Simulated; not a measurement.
A user runs the unnamed code on Sb2Pt (Pa-3, 12 atoms in the cell) and asks whether the run is sound. The aim is a self-consistent single point with DFT, PBE, plane waves, PAW files.

Cell that was meant: a = 6.4998 Å, b = 6.4998 Å, c = 6.4998 Å, α = 90.00°, β = 90.00°, γ = 90.00°.

Part of the input:

Unnamed-code input:
```yaml
  xc: pbe
  pseudopotentials: { paw: { folder: ./paw }, kind: paw }
scf:
  occupations: { method: fixed }
output:
  forces: true
  eigenvalues: true
```

Output (repeated stretches shortened):

```
WARN basis.ecutwfc = 420 eV, the default
WARN dft: RAYON_NUM_THREADS=1 ignored (pool sized by the plan → 1); use --threads N
   [... lines left out ...]
Symmetry: 24 space group operations
Space group: Pa-3 (ITA 205), of the structure as read, at distance tolerance 6.5e-5 Å
k-points: 11 of 125
Initial density: superposition of atomic densities (chi_scale 0.1, normalization cell, long waves kept (reshape's long-wave potential 0.00 eV rms))
Initial wavefunctions: pseudopotential atomic-orbital guess
Eigensolver: davidson
Functional: x = pbe(κ = 0.804, μ = 0.2195149727645171), c = pbe(β = 0.06672455060314922)
SCF iter   1: F=—  HF=-101985.830807 eV  |F-HF|=—  |Δ(HF+E_count)|=         —  Δρ=8.65e-2  dr2=2.76e1  ethr=3.10e-3  ⟨swp⟩=4.9  Hψ=3989  notcnv=0  defer=173
all-band conjugate gradients solve this SCF's bands
preconditioner: auto → Resta (q_TF=auto, 2.570 Å⁻¹)
SCF iter   2: F=—  HF=-101981.146847 eV  |F-HF|=—  |Δ(HF+E_count)|=    4.68e0  Δρ=2.24e-2  dr2=1.62e0  ethr=3.10e-3  ⟨swp⟩=3.0  Hψ=2580  notcnv=0  defer=187
   [... lines left out ...]
WARN: the bands overlap at the fill by count (96 filled at each k-point of a channel) …
SCF 1 converged in 9 iterations: F = -101980.967490 eV  dr2 = 1.40e-8
Free energy (F): -101980.967490 eV
Internal energy: -101980.967490 eV  (E = F + TS)
E sigma→0 (E₀):  -101980.967490 eV
Fermi energy:    14.189119 eV
--- Forces (eV/Å), atoms counted from 1 ---
  atom   1  Sb    -0.04250303     0.04250303    -0.04250303
  atom   2  Sb     0.04250303    -0.04250303     0.04250303
  atom   3  Sb     0.04250303    -0.04250303    -0.04250303
  atom   4  Sb    -0.04250303     0.04250303     0.04250303
  atom   5  Sb    -0.04250303    -0.04250303     0.04250303
  atom   6  Sb     0.04250303     0.04250303    -0.04250303
  atom   7  Sb     0.04250303     0.04250303     0.04250303
  atom   8  Sb    -0.04250303    -0.04250303    -0.04250303
   [... lines left out ...]
  atom  12  Pt     0.00000000    -0.00000000     0.00000000
--- Stress (GPa, compression-positive) ---
        2.680819      -0.000000       0.000000
       -0.000000       2.680819       0.000000
        0.000000       0.000000       2.680819
  P = ⅓ Tr σ = 2.6808 GPa (26.808 kbar)
  The stress holds the Pulay correction. Without it, at fixed plane waves, as pw.x and ABINIT print it: P = 2.6459 GPa
```

Question: Is anything amiss in this input, and did it matter?

Answer: The results are close to the sound ones and would serve for rough work. The doubtful point is fixed (insulator-type) occupations where the bands overlap. PtSb2 is known as a narrow-gap semiconductor, but in PBE without spin–orbit coupling, which matters for elements this heavy, its bands overlap slightly, by about 0.02 eV on this k-mesh. Where bands cross the Fermi level, filling the same number of bands at every k-point puts electrons into the wrong states. The run converged in 9 iterations without an error; against the sound input the free energy hardly moves (within 1 meV/atom), the pressure goes from 2.80 to 2.68 GPa and the largest force stays at 0.074 eV/Å. The full log also holds (shortened here): “WARN: iter 2: σ=0 fill of 96 bands saw a band overlap (occupied 14.1477 eV > unoccupied 13.9824 eV) — on an unconverged iterate often a transient of an (band_overlap_at_count)” and “WARN: iter 5: σ=0 fill of 96 bands saw a band overlap (occupied 14.1862 eV > unoccupied 14.1662 eV) — on an unconverged iterate often a transient of an (band_overlap_at_count)”.

An input that runs soundly differs in these lines (not the only fix; some lines may just follow from the change or write a value another way):
```diff
-  occupations: { method: fixed }
+  occupations: { method: cold, width: 0.0073 Ry }
```

With that input, the run converged in 8 iterations: free energy E − TS (on the zero of these files) -101980.9682 eV; Fermi level (on the code's own zero) 14.24 eV; pressure 2.80 GPa; largest force (vector length) 0.074 eV/Å (DFT, PBE, plane waves, PAW files).

On the sound input: the starting cell comes from a database of computed structures (which also holds hypothetical and non-ambient phases and stackings), without a prior relaxation at this level. Spin polarisation is off. The unnamed code's pressure includes its estimate of the finite-basis (Pulay) stress.
